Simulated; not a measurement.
Abridged output:

```
Relaxation: its limit of steps is 50 (relax.max_steps)
Pseudopotential: N, paw, valence charge 5
Pseudopotential: Nb, paw, valence charge 13
Crystal: 2 atoms, lattice volume = 21.474 Å³
Basis set: ecut = 500 eV, 537 PW (Γ), exchange–correlation on 96×96×96 points (64 copies of the dense FFT grid, shifted against one another)
Bands: 13, of which v1, the nominal top of the filled ones, is band 9 counted from 1 (8 counted from 0)
Symmetry: 16 space group operations
k-points: 936 of 12167
Functional: x = r2scan, c = r2scan; τ floored in thin density (d = 2e-4 eV/Å³)
SCF iter   1: F=—  HF=-4951.464726 eV  |F-HF|=—  |Δ(HF+E_count)|=         —  Δρ=1.11e-1  dr2=3.61e0  dr2_τ=4.39e-1  ethr=3.10e-3  ⟨swp⟩=5.1  Hψ=138242  notcnv=0  defer=22
SCF iter   2: F=—  HF=-4950.729131 eV  |F-HF|=—  |Δ(HF+E_count)|=   7.36e-1  Δρ=4.43e-2  dr2=3.39e-1  dr2_τ=1.10e-1  ethr=3.10e-3  ⟨swp⟩=2.1  Hψ=34500  notcnv=0  defer=1181
SCF 1 converged in 7 iterations: F = -4950.694738 eV  dr2 = 4.06e-8
relax step   1: F+E_penalty+E_count = -4950.69473833 eV  Δ(F+E_penalty+E_count) = +0.000e0 eV  max|allowed force component| = 3.353e-30 eV/Å  Δτ_max = 0.0000 Å  P = +0.000 GPa  Ω = 21.474 Å³  (7 SCF iters, dr2 threshold 1.00e-7 eV, accepted)
[... steps on the carried basis left out ...]
relax step   5: F+E_penalty+E_count = -4950.69430630 eV  Δ(F+E_penalty+E_count) = -3.101e-5 eV  max|allowed force component| = 7.889e-30 eV/Å  Δτ_max = 0.0000 Å  P = -0.668 GPa  Ω = 21.519 Å³  stress off target by 2.25e-3 GPa  SCF on the basis re-selected at this cell (its energy is not comparable with the rows above)  (6 SCF iters)
SCF converged after 6 iterations
Free energy (F): -4950.694306 eV
Internal energy: -4950.664310 eV  (E = F + TS)
E sigma→0 (E₀):  -4950.679308 eV
Entropy (-TS):   -0.029997 eV (-14.998 meV/atom)
Fermi energy:    20.404044 eV
--- Forces (eV/Å), atoms counted from 1 ---
  atom   1  N      0.00000000     0.00000000     0.00000000
  atom   2  Nb     0.00000000    -0.00000000    -0.00000000
--- Stress (GPa, compression-positive) ---
       -1.999824       0.000000      -0.000000
        0.000000      -0.002253      -0.000000
       -0.000000      -0.000000      -0.002253
  P = ⅓ Tr σ = -0.6681 GPa (-6.681 kbar)
--- Relaxed structure (4 steps of the walk, 4 accepted, 1 SCFs on fresh bases) ---
  cell:  # Å, volume = 21.5191 Å³
    - [-5.265096685893672e-32, 2.2049052345548747, 2.2049052345548747]
    - [2.213171108794524, -4.6316931779020917e-32, 2.2049052345548747]
    - [2.213171108794524, 2.2049052345548747, 8.646358696797232e-33]
  atoms:
    - { symbol: N, position: [-5.328382748199521e-39, 5.456263934155965e-36, -5.456263934155965e-36] }
    - { symbol: Nb, position: [0.5, 0.5, 0.5] }
```

What was computed, and what are the main results?

NbN, 2 atoms in the cell, with r2SCAN (PAW, scalar-relativistic without spin-orbit coupling), earlier PAW set, from a series relaxed to a target (uniaxial stress, 2 GPa tension along x). The last SCF converged to F = -4950.694306 eV, or -2475.3472 eV per atom. The total energy compares only with runs of the same code, potentials and settings.

Load acts through the strain it causes; cell and atoms are relaxed under it. Stability under load was not tested beyond the relaxation. All final runs are without spin polarisation. The cell was made from NbN in the rock salt structure (space group Fm-3m, No. 225) by this change: uniaxial stress, 2 GPa tension along x.

Keys are those of the program.
